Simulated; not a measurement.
Starting geometry of a relaxation of a model of amorphous Si24O50 on wurtzite AlN (0001), as a machine-learned potential (CHGNet) left it. It is a model cell: composition and starting density were chosen by hand.

```xyz
218
Lattice="9.3908 0.0000 0.0000 0.0000 10.8435 0.0000 0.0000 0.0000 26.4945" Properties=species:S:1:pos:R:3 pbc="T T T"
Al     9.3855     1.8177     0.8951
Al     1.7084     4.5583     1.0116
Al     0.0477     7.2824     0.8143
Al     1.6965     9.9984     0.8651
Al     3.2030     1.8372     0.8967
Al     4.6562     4.5293     0.9224
Al     3.2236     7.2533     0.8587
Al     4.7522     9.9317     0.8542
Al     6.2165     1.7533     0.8977
Al     7.7493     4.5502     0.9155
Al     6.2151     7.2665     0.8806
Al     7.8716     9.8989     0.7791
Al     1.5728     0.9089     3.4244
Al     0.0057     3.6262     3.3712
Al     1.5737     6.3560     3.4306
Al     0.0354     9.0512     3.3810
Al     4.7170     0.9025     3.3303
Al     3.1451     3.6063     3.3814
Al     4.7170     6.3219     3.3319
Al     3.1598     9.0397     3.2882
Al     7.8574     0.8920     3.3958
Al     6.2802     3.6086     3.4384
Al     7.8551     6.3425     3.4024
Al     6.3193     9.0462     3.2815
Al     0.0084     1.8116     5.9127
Al     1.5724     4.5200     5.8973
Al     0.0040     7.2393     5.9273
Al     1.5837     9.9284     5.8907
Al     3.1524     1.8062     5.8830
Al     4.6969     4.5305     5.8831
Al     3.1452     7.2423     5.8838
Al     4.7111     9.9308     5.8277
Al     6.2704     1.7960     5.9016
Al     7.8422     4.5263     5.9182
Al     6.2638     7.2425     5.8656
Al     7.8330     9.9307     5.8901
Al     1.5790     0.8924     8.4033
Al     0.0052     3.6138     8.4168
Al     1.5483     6.3259     8.4269
Al     9.3835     9.0355     8.4246
Al     4.6952     0.8914     8.3884
Al     3.1371     3.6086     8.4076
Al     4.6898     6.3178     8.4047
Al     3.1279     9.0375     8.4014
Al     7.8365     0.8891     8.4104
Al     6.2543     3.6176     8.3970
Al     7.8102     6.3389     8.4254
Al     6.2504     9.0386     8.3982
Al     0.0394     1.7813    10.9035
Al     1.5848     4.4974    10.9221
Al     9.3343     7.2450    10.9894
Al     1.5162     9.9206    10.9504
Al     3.1367     1.7901    10.9399
Al     4.6916     4.4964    10.9686
Al     3.1067     7.2150    10.8904
Al     4.6769     9.9435    10.9202
Al     6.2807     1.8046    10.8672
Al     7.8136     4.5307    10.8983
Al     6.2137     7.2482    10.9367
Al     7.8191     9.9239    10.9621
Al     1.6342     0.8115    13.5016
Al     0.0225     3.6074    13.2674
Al     1.4793     6.2928    13.2897
Al     9.3026     9.0171    13.7024
Al     4.7623     0.9334    13.3809
Al     3.1439     3.5290    13.5562
Al     4.6416     6.3057    13.4323
Al     3.0448     8.9975    13.2978
Al     7.8987     0.9118    13.3516
Al     6.3021     3.5760    13.4273
Al     7.6636     6.3202    13.4604
Al     6.2249     9.0989    13.4811
N      1.5595     1.0126     0.1754
N      0.0567     3.7175     0.7794
N      1.5652     6.2879     0.2280
N      0.2169     9.0445    26.4445
N      4.7066     0.8949     0.5169
N      3.1375     3.6117     0.5509
N      4.7307     6.2935     0.5121
N      3.1648     9.0412     0.5534
N      7.8495     0.8828     0.1844
N      6.2326     3.5915     0.2584
N      7.8505     6.3437     0.2092
N      6.3415     9.0351     0.5387
N      0.0135     1.8017     2.7992
N      1.5683     4.5650     2.9039
N      0.0204     7.2577     2.7203
N      1.5499     9.9808     2.7785
N      3.1077     1.7911     2.8558
N      4.7372     4.4825     2.8743
N      3.1139     7.1989     2.8274
N      4.7411     9.9399     2.8789
N      6.3304     1.8225     2.8106
N      7.8119     4.5449     2.8150
N      6.3196     7.2073     2.8364
N      7.9312     9.9680     2.7273
N      1.5655     0.8994     5.3372
N      0.0024     3.6134     5.3149
N      1.5580     6.3402     5.3457
N      0.0122     9.0312     5.2979
N      4.7155     0.9135     5.2971
N      3.1340     3.6168     5.3267
N      4.7025     6.3318     5.2993
N      3.1288     9.0359     5.2755
N      7.8463     0.8967     5.3152
N      6.2830     3.6139     5.3533
N      7.8513     6.3295     5.3199
N      6.2951     9.0388     5.2679
N      0.0086     1.8067     7.8295
N      1.5673     4.5211     7.8304
N      9.3807     7.2317     7.8372
N      1.5591     9.9284     7.8139
N      3.1354     1.8045     7.8093
N      4.6928     4.5180     7.8092
N      3.1184     7.2252     7.8290
N      4.6890     9.9323     7.7808
N      6.2716     1.8002     7.8261
N      7.8328     4.5273     7.8387
N      6.2511     7.2304     7.8061
N      7.8254     9.9309     7.8087
N      1.5878     0.8728    10.3166
N      0.0083     3.6098    10.3372
N      1.5134     6.3195    10.3681
N      9.3641     9.0191    10.3349
N      4.6970     0.8965    10.3063
N      3.1371     3.6006    10.3342
N      4.6701     6.3033    10.3323
N      3.1047     9.0294    10.3347
N      7.8561     0.8822    10.3201
N      6.2520     3.6265    10.3091
N      7.7907     6.3482    10.3448
N      6.2422     9.0468    10.3219
N      0.1211     1.7996    12.7966
N      1.6084     4.4904    12.8680
N      9.2937     7.2155    12.9526
N      1.4603     9.8692    12.8645
N      3.1499     1.7832    12.8473
N      4.6943     4.4733    12.9200
N      3.0472     7.1880    12.7947
N      4.6155     9.9349    12.8364
N      6.3300     1.8061    12.7299
N      7.8433     4.5342    12.7927
N      6.1531     7.2808    12.8335
N      7.8339     9.9304    12.8697
Si     3.3821     4.9372    20.9780
Si     5.5517    10.6929    16.0397
Si     1.4891     1.0704    24.9085
Si     7.9720     2.7076    15.6789
Si     2.9290     7.0728    15.7736
Si     8.7868     8.7157    17.0816
Si     5.4620     4.5307    18.6013
Si     1.4328     3.6513    18.8897
Si     7.2206    10.7770    18.6349
Si     5.8759     8.9807    20.9200
Si     7.7960     0.9657    24.9232
Si     7.2523     6.3308    16.7231
Si     6.1723     3.5880    25.0063
Si     2.6511    10.0997    16.1447
Si     3.1656     3.6620    23.8453
Si     3.7867     7.8440    20.7674
Si     1.9581     8.2934    18.2546
Si     1.4870     6.1988    24.9767
Si     0.5371     5.0416    16.1714
Si     7.5917     8.9884    23.5888
Si     3.0273     3.3449    16.9347
Si     0.9641     9.0235    24.7909
Si     7.9646     2.7079    18.8319
Si     7.7890     6.2350    24.9532
O      6.3171     0.4185    17.3730
O      7.3955     7.8650    17.2043
O      9.2626     8.9253    15.5223
O      4.6614     3.6185    24.4370
O      7.7971     1.2345    19.4455
O      2.5973     8.2890    19.7338
O      8.8795     3.3993    26.0459
O      7.1676    10.4097    24.3091
O      8.1976     1.2618    15.0500
O      2.9316     3.3190    15.3545
O      4.3343     9.1900    21.5961
O      2.9147     7.2588    17.3724
O      1.8841    10.3623    24.5060
O      6.6556     3.5786    19.1491
O      6.2608     9.5088    15.1869
O      9.3389     3.3866    19.4115
O      6.9323     4.9366    24.4614
O      7.0239     8.9258    22.0634
O      2.2991     2.4413    18.1496
O      9.3840     3.7794    15.2013
O      2.3766     2.2540    24.2016
O      5.3414     7.5687    20.1835
O      1.4879     6.1617    15.3183
O      6.8597     2.2108    24.4386
O      2.6933     8.6298    15.1491
O      6.6813     3.4880    15.1569
O      7.1634     6.2187    15.1312
O      2.1140     4.5789    19.9946
O      2.3514     4.9782    24.3671
O      4.6739     4.8608    19.9865
O      6.3514     9.9754    19.7445
O      8.5181    10.0379    18.0025
O      1.8911     9.7731    17.5445
O      0.4331     7.7972    18.0450
O      9.3300     6.0112    24.4525
O      9.3238     1.2547    24.4000
O      8.7084     5.5463    17.0638
O      1.6448     4.5250    17.3473
O      8.2639     2.6853    17.2481
O      1.9269     7.7146    24.5137
O      6.1175     5.7173    17.7161
O      4.1873     6.3402    15.1647
O      3.2499     6.4831    21.5140
O      9.2236     8.9804    23.6000
O      3.3383     3.8718    22.2065
O      5.0797     1.0663    15.0832
O      2.0279     0.3911    15.2155
O      7.1154     7.6050    24.3422
O      4.1654    10.1038    16.6789
O      4.4283     3.8102    17.5530
```

Computed with PBE, scalar-relativistic without spin-orbit coupling (plane waves to 420 eV, PAW). Sampling: a 2×1×1 Γ-centred mesh; Fermi-Dirac width 0.05 eV; no spin polarisation. The cell may change along c alone.

Bonds are counted up to Al-Al 2.66 Å, Al-N 2.18 Å, Al-Si 2.55 Å, Al-O 2.24 Å, N-N 1.70 Å, N-Si 2.18 Å, N-O 1.64 Å, Si-Si 2.60 Å, Si-O 2.04 Å, O-O 1.58 Å. Two cations that share two anions don't count as bonded, nor two that share one unless they lie closer than Al-Al 2.59 Å, Al-Si 2.48 Å, Si-Si 2.38 Å.

**Question.** What does the relaxation do?

**Answer.** The energy falls by 5 meV/atom in 12 steps, and the largest force component goes from 1.80 to 0.015 eV/Å. Self-consistency was reached. The volume changes by -1.4 %, to 2661.3 Å³ (the energy change holds a step of up to some meV/atom where a fresh plane-wave basis is taken at the new cell). Stress components of up to 1.0 GPa stay. Mean coordination at one set of cut-offs (metal atoms count anions alone where O, N, F or Cl are present; crystal and film together): Al 4.03 to 4.00, N 3.93 to 3.93, Si 4.00 to 4.00, O 2.10 to 2.06. A later run seeded with moments kept them and lay lower, so this end isn't the lowest state found.

**Question.** How do the atoms move (Å, apart from the cell's own change and a common shift)?

**Answer.** 
```json
[
 {"atom": "O175", "dx": "0.43", "dy": "0.22", "dz": "-0.55"},
 {"atom": "N74", "dx": "-0.08", "dy": "-0.08", "dz": "-0.36"},
 {"atom": "O217", "dx": "-0.06", "dy": "0.13", "dz": "0.21"},
 {"atom": "O174", "dx": "-0.15", "dy": "0.00", "dz": "0.17"},
 {"atom": "O184", "dx": "0.08", "dy": "-0.05", "dz": "0.19"},
 {"atom": "O207", "dx": "0.18", "dy": "0.00", "dz": "0.12"},
 {"atom": "O203", "dx": "-0.02", "dy": "0.11", "dz": "-0.16"},
 {"atom": "O169", "dx": "-0.02", "dy": "0.17", "dz": "0.06"},
 {"atom": "O183", "dx": "-0.08", "dy": "0.07", "dz": "0.13"},
 {"atom": "O214", "dx": "-0.12", "dy": "0.07", "dz": "0.10"},
 {"atom": "O199", "dx": "-0.15", "dy": "0.09", "dz": "0.00"},
 {"atom": "O185", "dx": "-0.04", "dy": "0.04", "dz": "-0.16"},
 {"atom": "O204", "dx": "0.01", "dy": "-0.10", "dz": "-0.14"},
 {"atom": "Si146", "dx": "-0.08", "dy": "0.10", "dz": "0.11"},
 {"atom": "O194", "dx": "0.04", "dy": "-0.03", "dz": "0.15"},
 {"atom": "Si167", "dx": "0.09", "dy": "-0.03", "dz": "0.12"},
 {"atom": "O190", "dx": "-0.11", "dy": "0.07", "dz": "-0.08"},
 {"atom": "O210", "dx": "0.03", "dy": "0.06", "dz": "0.14"},
 {"atom": "O180", "dx": "-0.06", "dy": "0.01", "dz": "0.14"},
 {"atom": "Si161", "dx": "-0.09", "dy": "0.01", "dz": "0.12"},
 {"atom": "Si158", "dx": "-0.03", "dy": "0.06", "dz": "0.13"},
 {"atom": "O192", "dx": "0.02", "dy": "0.02", "dz": "-0.14"},
 {"atom": "Al2", "dx": "-0.07", "dy": "-0.06", "dz": "-0.11"},
 {"atom": "O201", "dx": "-0.08", "dy": "0.01", "dz": "0.11"},
 {"atom": "O193", "dx": "0.05", "dy": "0.06", "dz": "0.11"},
 {"atom": "O218", "dx": "0.04", "dy": "-0.10", "dz": "0.08"},
 {"atom": "Si148", "dx": "0.04", "dy": "-0.03", "dz": "0.12"},
 {"atom": "O173", "dx": "0.06", "dy": "-0.03", "dz": "0.11"},
 {"atom": "N79", "dx": "-0.02", "dy": "0.00", "dz": "-0.13"},
 {"atom": "O177", "dx": "0.00", "dy": "-0.04", "dz": "0.12"},
 {"atom": "O197", "dx": "-0.01", "dy": "0.00", "dz": "-0.12"},
 {"atom": "Si149", "dx": "0.01", "dy": "0.05", "dz": "0.11"},
 {"atom": "N77", "dx": "0.00", "dy": "0.01", "dz": "-0.12"},
 {"atom": "O202", "dx": "-0.08", "dy": "0.02", "dz": "0.08"},
 {"atom": "O212", "dx": "0.00", "dy": "0.02", "dz": "-0.11"},
 {"atom": "O215", "dx": "-0.02", "dy": "0.04", "dz": "0.10"},
 {"atom": "Si157", "dx": "0.04", "dy": "0.02", "dz": "-0.10"},
 {"atom": "O182", "dx": "0.07", "dy": "-0.05", "dz": "0.07"},
 {"atom": "Si162", "dx": "-0.03", "dy": "-0.01", "dz": "-0.11"},
 {"atom": "Al70", "dx": "0.02", "dy": "0.00", "dz": "0.11"},
 {"atom": "Al72", "dx": "-0.01", "dy": "0.02", "dz": "0.11"},
 {"atom": "Si155", "dx": "0.01", "dy": "0.02", "dz": "-0.10"},
 {"atom": "Si151", "dx": "0.06", "dy": "-0.07", "dz": "0.05"},
 {"atom": "Al67", "dx": "0.02", "dy": "0.01", "dz": "0.10"},
 {"atom": "Si166", "dx": "0.00", "dy": "-0.01", "dz": "-0.10"},
 {"atom": "O200", "dx": "-0.10", "dy": "0.00", "dz": "0.00"},
 {"atom": "Si168", "dx": "-0.01", "dy": "0.00", "dz": "-0.10"},
 {"atom": "O198", "dx": "0.09", "dy": "0.01", "dz": "0.05"},
 {"atom": "O205", "dx": "0.04", "dy": "-0.01", "dz": "0.09"},
 {"atom": "O213", "dx": "0.05", "dy": "-0.08", "dz": "-0.03"},
 {"atom": "Al8", "dx": "-0.01", "dy": "0.02", "dz": "-0.10"},
 {"atom": "Al12", "dx": "0.02", "dy": "0.02", "dz": "-0.09"},
 {"atom": "O211", "dx": "0.06", "dy": "-0.03", "dz": "0.07"},
 {"atom": "O189", "dx": "0.03", "dy": "-0.05", "dz": "-0.08"},
 {"atom": "N78", "dx": "-0.01", "dy": "0.00", "dz": "-0.09"},
 {"atom": "O195", "dx": "0.07", "dy": "-0.05", "dz": "0.03"},
 {"atom": "O179", "dx": "-0.03", "dy": "-0.02", "dz": "0.09"},
 {"atom": "O208", "dx": "0.01", "dy": "-0.01", "dz": "-0.09"},
 {"atom": "O186", "dx": "-0.01", "dy": "0.00", "dz": "-0.09"},
 {"atom": "N84", "dx": "-0.01", "dy": "0.00", "dz": "-0.09"},
 {"atom": "N82", "dx": "0.05", "dy": "0.01", "dz": "-0.08"},
 {"atom": "N138", "dx": "0.02", "dy": "0.01", "dz": "0.09"},
 {"atom": "N86", "dx": "-0.03", "dy": "-0.02", "dz": "-0.08"},
 {"atom": "Al6", "dx": "0.00", "dy": "0.00", "dz": "-0.09"},
 {"atom": "N141", "dx": "-0.01", "dy": "0.00", "dz": "0.09"},
 {"atom": "Al7", "dx": "-0.03", "dy": "-0.03", "dz": "-0.08"},
 {"atom": "Si154", "dx": "-0.08", "dy": "0.03", "dz": "-0.02"},
 {"atom": "N143", "dx": "0.01", "dy": "0.02", "dz": "0.09"},
 {"atom": "N75", "dx": "-0.02", "dy": "-0.03", "dz": "-0.08"},
 {"atom": "Si152", "dx": "0.03", "dy": "-0.03", "dz": "0.07"},
 {"atom": "O209", "dx": "0.02", "dy": "-0.08", "dz": "0.01"},
 {"atom": "N80", "dx": "0.01", "dy": "-0.01", "dz": "-0.08"},
 {"atom": "Si160", "dx": "-0.05", "dy": "0.00", "dz": "0.07"},
 {"atom": "N81", "dx": "0.00", "dy": "0.04", "dz": "-0.07"},
 {"atom": "Al11", "dx": "0.00", "dy": "-0.02", "dz": "-0.08"},
 {"atom": "Si156", "dx": "0.03", "dy": "-0.05", "dz": "0.05"},
 {"atom": "N92", "dx": "-0.01", "dy": "0.00", "dz": "-0.08"},
 {"atom": "Si153", "dx": "-0.04", "dy": "0.05", "dz": "0.04"},
 {"atom": "N139", "dx": "0.03", "dy": "0.01", "dz": "0.08"},
 {"atom": "O181", "dx": "0.02", "dy": "-0.02", "dz": "-0.07"},
 {"atom": "O176", "dx": "-0.01", "dy": "0.01", "dz": "-0.08"},
 {"atom": "Al69", "dx": "-0.02", "dy": "0.00", "dz": "0.08"},
 {"atom": "N83", "dx": "-0.02", "dy": "-0.03", "dz": "-0.07"},
 {"atom": "Si147", "dx": "-0.01", "dy": "-0.03", "dz": "-0.07"},
 {"atom": "Al4", "dx": "-0.03", "dy": "-0.01", "dz": "-0.07"},
 {"atom": "N144", "dx": "-0.01", "dy": "0.00", "dz": "0.08"},
 {"atom": "O196", "dx": "0.07", "dy": "0.03", "dz": "0.00"},
 {"atom": "Si164", "dx": "0.00", "dy": "0.01", "dz": "-0.08"},
 {"atom": "Al3", "dx": "-0.02", "dy": "-0.03", "dz": "-0.07"},
 {"atom": "N133", "dx": "-0.02", "dy": "-0.01", "dz": "0.07"},
 {"atom": "Al9", "dx": "0.01", "dy": "0.02", "dz": "-0.07"},
 {"atom": "Si150", "dx": "-0.07", "dy": "-0.01", "dz": "0.03"},
 {"atom": "Al5", "dx": "-0.01", "dy": "0.00", "dz": "-0.07"},
 {"atom": "O170", "dx": "-0.04", "dy": "-0.05", "dz": "0.04"},
 {"atom": "Si145", "dx": "0.06", "dy": "-0.02", "dz": "0.03"},
 {"atom": "Si163", "dx": "0.03", "dy": "-0.01", "dz": "0.06"},
 {"atom": "O206", "dx": "0.03", "dy": "-0.03", "dz": "0.06"},
 {"atom": "N90", "dx": "0.00", "dy": "0.01", "dz": "-0.07"},
 {"atom": "O216", "dx": "-0.01", "dy": "0.03", "dz": "-0.06"},
 {"atom": "O187", "dx": "0.01", "dy": "-0.04", "dz": "0.05"},
 {"atom": "N95", "dx": "-0.02", "dy": "0.00", "dz": "-0.07"},
 {"atom": "N140", "dx": "0.01", "dy": "0.01", "dz": "0.07"},
 {"atom": "O171", "dx": "-0.03", "dy": "-0.05", "dz": "0.03"},
 {"atom": "Si165", "dx": "0.03", "dy": "-0.03", "dz": "0.05"},
 {"atom": "Al18", "dx": "-0.01", "dy": "0.00", "dz": "-0.06"},
 {"atom": "Al61", "dx": "0.00", "dy": "0.02", "dz": "0.06"},
 {"atom": "N91", "dx": "-0.01", "dy": "0.00", "dz": "-0.06"},
 {"atom": "N96", "dx": "-0.02", "dy": "0.00", "dz": "-0.06"},
 {"atom": "N89", "dx": "0.00", "dy": "-0.01", "dz": "-0.06"},
 {"atom": "N76", "dx": "-0.03", "dy": "-0.01", "dz": "-0.05"},
 {"atom": "Al65", "dx": "-0.02", "dy": "0.01", "dz": "0.05"},
 {"atom": "N136", "dx": "0.01", "dy": "0.02", "dz": "0.05"},
 {"atom": "Al15", "dx": "-0.01", "dy": "-0.01", "dz": "-0.05"},
 {"atom": "N88", "dx": "0.00", "dy": "-0.01", "dz": "-0.05"},
 {"atom": "O191", "dx": "0.03", "dy": "0.00", "dz": "0.05"},
 {"atom": "Al68", "dx": "0.01", "dy": "0.01", "dz": "0.05"},
 {"atom": "O178", "dx": "0.00", "dy": "0.04", "dz": "0.04"},
 {"atom": "N93", "dx": "-0.01", "dy": "0.00", "dz": "-0.05"},
 {"atom": "Al57", "dx": "0.00", "dy": "0.00", "dz": "0.05"},
 {"atom": "N137", "dx": "-0.01", "dy": "0.01", "dz": "0.05"},
 {"atom": "N73", "dx": "0.00", "dy": "-0.02", "dz": "-0.04"},
 {"atom": "N142", "dx": "-0.01", "dy": "-0.02", "dz": "0.04"},
 {"atom": "N87", "dx": "-0.01", "dy": "-0.01", "dz": "-0.04"},
 {"atom": "O188", "dx": "0.02", "dy": "0.01", "dz": "0.04"},
 {"atom": "N127", "dx": "0.01", "dy": "0.00", "dz": "0.04"},
 {"atom": "N129", "dx": "0.00", "dy": "0.00", "dz": "0.04"},
 {"atom": "Al59", "dx": "0.00", "dy": "0.01", "dz": "0.04"},
 {"atom": "N125", "dx": "0.00", "dy": "0.00", "dz": "0.04"},
 {"atom": "Al16", "dx": "-0.01", "dy": "0.00", "dz": "-0.04"},
 {"atom": "N102", "dx": "0.00", "dy": "0.00", "dz": "-0.04"},
 {"atom": "Al54", "dx": "0.01", "dy": "0.00", "dz": "0.04"},
 {"atom": "N128", "dx": "0.00", "dy": "0.00", "dz": "0.04"},
 {"atom": "Al22", "dx": "-0.01", "dy": "0.00", "dz": "-0.04"},
 {"atom": "Al10", "dx": "0.02", "dy": "0.00", "dz": "-0.03"},
 {"atom": "N132", "dx": "0.00", "dy": "0.00", "dz": "0.04"},
 {"atom": "Si159", "dx": "0.00", "dy": "-0.03", "dz": "-0.02"},
 {"atom": "Al24", "dx": "-0.01", "dy": "-0.01", "dz": "-0.03"},
 {"atom": "Al13", "dx": "0.00", "dy": "-0.01", "dz": "-0.04"},
 {"atom": "N131", "dx": "0.00", "dy": "-0.01", "dz": "0.04"},
 {"atom": "Al1", "dx": "0.01", "dy": "-0.02", "dz": "-0.03"},
 {"atom": "Al23", "dx": "-0.01", "dy": "0.00", "dz": "-0.03"},
 {"atom": "N99", "dx": "0.00", "dy": "-0.01", "dz": "-0.03"},
 {"atom": "N122", "dx": "0.00", "dy": "-0.01", "dz": "0.03"},
 {"atom": "Al63", "dx": "0.02", "dy": "0.00", "dz": "0.03"},
 {"atom": "N94", "dx": "0.01", "dy": "-0.01", "dz": "-0.03"},
 {"atom": "Al56", "dx": "0.00", "dy": "0.00", "dz": "0.03"},
 {"atom": "N130", "dx": "0.00", "dy": "-0.01", "dz": "0.03"},
 {"atom": "Al60", "dx": "0.00", "dy": "0.00", "dz": "0.03"},
 {"atom": "Al21", "dx": "-0.01", "dy": "0.00", "dz": "-0.03"},
 {"atom": "N85", "dx": "0.00", "dy": "0.01", "dz": "-0.03"},
 {"atom": "Al71", "dx": "0.03", "dy": "-0.01", "dz": "0.01"},
 {"atom": "Al55", "dx": "0.01", "dy": "0.00", "dz": "0.03"},
 {"atom": "Al17", "dx": "0.00", "dy": "0.00", "dz": "-0.03"},
 {"atom": "Al20", "dx": "-0.01", "dy": "-0.01", "dz": "-0.03"},
 {"atom": "N126", "dx": "0.01", "dy": "0.00", "dz": "0.03"},
 {"atom": "N135", "dx": "0.02", "dy": "0.00", "dz": "0.03"},
 {"atom": "Al49", "dx": "0.00", "dy": "0.00", "dz": "0.03"},
 {"atom": "Al19", "dx": "-0.01", "dy": "-0.01", "dz": "-0.03"},
 {"atom": "N123", "dx": "0.01", "dy": "0.00", "dz": "0.02"},
 {"atom": "N124", "dx": "0.00", "dy": "0.00", "dz": "0.03"},
 {"atom": "N108", "dx": "0.00", "dy": "0.00", "dz": "-0.03"},
 {"atom": "N121", "dx": "0.00", "dy": "0.00", "dz": "0.03"},
 {"atom": "N106", "dx": "0.00", "dy": "0.00", "dz": "-0.03"},
 {"atom": "Al62", "dx": "0.01", "dy": "0.01", "dz": "0.02"},
 {"atom": "N101", "dx": "0.00", "dy": "0.00", "dz": "-0.03"},
 {"atom": "N104", "dx": "0.00", "dy": "0.00", "dz": "-0.02"},
 {"atom": "N134", "dx": "0.01", "dy": "0.00", "dz": "0.02"},
 {"atom": "Al66", "dx": "0.01", "dy": "0.02", "dz": "0.02"},
 {"atom": "Al14", "dx": "-0.01", "dy": "0.00", "dz": "0.02"},
 {"atom": "N97", "dx": "0.00", "dy": "0.00", "dz": "-0.02"},
 {"atom": "N100", "dx": "0.00", "dy": "-0.01", "dz": "-0.02"},
 {"atom": "N105", "dx": "-0.01", "dy": "0.00", "dz": "-0.02"},
 {"atom": "N103", "dx": "0.00", "dy": "0.00", "dz": "-0.02"},
 {"atom": "Al58", "dx": "0.00", "dy": "-0.01", "dz": "0.02"},
 {"atom": "Al52", "dx": "0.00", "dy": "0.00", "dz": "0.02"},
 {"atom": "N107", "dx": "-0.01", "dy": "0.00", "dz": "-0.02"},
 {"atom": "Al27", "dx": "0.00", "dy": "-0.01", "dz": "-0.02"},
 {"atom": "Al29", "dx": "0.00", "dy": "0.00", "dz": "-0.02"},
 {"atom": "Al53", "dx": "0.00", "dy": "0.00", "dz": "0.02"},
 {"atom": "Al30", "dx": "0.00", "dy": "-0.01", "dz": "-0.02"},
 {"atom": "Al64", "dx": "0.01", "dy": "-0.01", "dz": "0.01"},
 {"atom": "Al31", "dx": "-0.01", "dy": "-0.01", "dz": "-0.02"},
 {"atom": "Al41", "dx": "0.00", "dy": "0.00", "dz": "0.02"},
 {"atom": "Al25", "dx": "0.00", "dy": "-0.01", "dz": "-0.01"},
 {"atom": "N116", "dx": "0.00", "dy": "0.00", "dz": "0.01"},
 {"atom": "Al45", "dx": "0.00", "dy": "0.00", "dz": "0.01"},
 {"atom": "N118", "dx": "0.00", "dy": "0.00", "dz": "0.01"},
 {"atom": "Al48", "dx": "0.00", "dy": "0.00", "dz": "0.01"},
 {"atom": "Al28", "dx": "0.00", "dy": "0.00", "dz": "-0.01"},
 {"atom": "N110", "dx": "0.00", "dy": "-0.01", "dz": "0.01"},
 {"atom": "N109", "dx": "0.00", "dy": "-0.01", "dz": "0.01"},
 {"atom": "Al44", "dx": "0.00", "dy": "0.00", "dz": "0.01"},
 {"atom": "Al43", "dx": "0.01", "dy": "0.00", "dz": "0.01"},
 {"atom": "Al33", "dx": "0.00", "dy": "0.00", "dz": "-0.01"},
 {"atom": "Al36", "dx": "0.00", "dy": "0.00", "dz": "-0.01"},
 {"atom": "Al46", "dx": "0.00", "dy": "-0.01", "dz": "0.01"},
 {"atom": "Al42", "dx": "0.01", "dy": "0.00", "dz": "0.01"},
 {"atom": "Al34", "dx": "-0.01", "dy": "0.00", "dz": "-0.01"},
 {"atom": "Al26", "dx": "0.00", "dy": "0.00", "dz": "-0.01"},
 {"atom": "N119", "dx": "0.00", "dy": "0.00", "dz": "0.01"},
 {"atom": "Al35", "dx": "0.00", "dy": "0.00", "dz": "-0.01"},
 {"atom": "N98", "dx": "0.00", "dy": "-0.01", "dz": "0.01"},
 {"atom": "O172", "dx": "0.00", "dy": "0.00", "dz": "-0.01"},
 {"atom": "N115", "dx": "0.01", "dy": "0.00", "dz": "0.01"},
 {"atom": "N120", "dx": "0.00", "dy": "0.00", "dz": "0.01"},
 {"atom": "Al51", "dx": "0.01", "dy": "0.00", "dz": "0.00"},
 {"atom": "N112", "dx": "0.00", "dy": "0.00", "dz": "0.01"},
 {"atom": "Al38", "dx": "0.00", "dy": "-0.01", "dz": "0.01"},
 {"atom": "Al50", "dx": "0.01", "dy": "0.00", "dz": "0.00"},
 {"atom": "N117", "dx": "0.00", "dy": "0.00", "dz": "0.01"},
 {"atom": "N111", "dx": "0.00", "dy": "0.00", "dz": "0.01"},
 {"atom": "Al32", "dx": "0.00", "dy": "0.00", "dz": "-0.01"},
 {"atom": "Al47", "dx": "0.00", "dy": "0.00", "dz": "0.01"},
 {"atom": "N113", "dx": "0.00", "dy": "0.00", "dz": "0.01"},
 {"atom": "Al39", "dx": "0.01", "dy": "0.00", "dz": "0.00"},
 {"atom": "Al37", "dx": "0.00", "dy": "0.00", "dz": "0.00"},
 {"atom": "N114", "dx": "0.00", "dy": "0.00", "dz": "0.00"},
 {"atom": "Al40", "dx": "0.00", "dy": "0.00", "dz": "0.00"}
]
```
